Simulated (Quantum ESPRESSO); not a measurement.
## Relaxation of the atoms of a (001) slab of MgH2 (cut from a parent of space group no. 136; 18 atoms in the cell) at several settings

```
MgH2
1.0
    4.47669     0.00000     0.00000
    0.00000     4.47669     0.00000
    0.00000     0.00000    17.48130
Mg H
6 12
Direct
  0.50057   0.50509   0.28692
  0.98812   0.00095   0.36981
  0.50364   0.50034   0.45614
  0.99241   0.00959   0.54286
  0.50752   0.49478   0.62860
  0.00738   0.99862   0.71811
  0.68898   0.68967   0.36955
  0.28519   0.30374   0.37061
  0.79969   0.18664   0.28425
  0.18815   0.79746   0.28219
  0.69721   0.69393   0.54414
  0.30795   0.30038   0.54470
  0.82012   0.20129   0.45884
  0.19146   0.79813   0.45762
  0.70136   0.70274   0.71382
  0.31339   0.31092   0.71682
  0.80976   0.20749   0.62819
  0.19710   0.79824   0.62680
```

Base: PBE, GBRV 1.5 ultrasoft (PBE) pseudopotentials (Quantum ESPRESSO). Its settings: ecutwfc = 40 Ry; ecutrho = 200 Ry; occupations = smearing; smearing = gaussian; degauss = 0.0147 Ry; mixing_mode = local-TF; potentials = {Mg: mg_pbe_v1.4.uspp.F.UPF, H: h_pbe_v1.4.uspp.F.UPF}; K_POINTS = automatic 3 3 1 0 0 0; conv_thr = 1e-10 Ry; mixing_beta = 0.3.

Each line gives the change from the base single point and the result:

- atoms moved at random; calculation: scf → relax; tprnfor: true → default; tstress: true → default; forc_conv_thr: default → 0.0012 Ry/bohr: largest force (vector length) 0.029 eV/Å; relaxation steps 17; free energy against the base single point -39.9 meV/atom.
- atoms moved at random; calculation: scf → relax; tprnfor: true → default; tstress: true → default; conv_thr: 1e-10 Ry → 7.3e-05 Ry; forc_conv_thr: default → 0.0012 Ry/bohr: largest force (vector length) 0.032 eV/Å; relaxation steps 17; free energy against the base single point -39.8 meV/atom.

The starting cell comes from a database of computed structures (which also holds hypothetical and non-ambient phases and stackings), without a prior relaxation at this level. The slab is cut from that crystal, and its faces are unrelaxed. Its atoms were displaced at random. In the base run, forces exceed 1 eV/Å.

Left out of this page: 1 run of the series stopped by limits of time or memory.
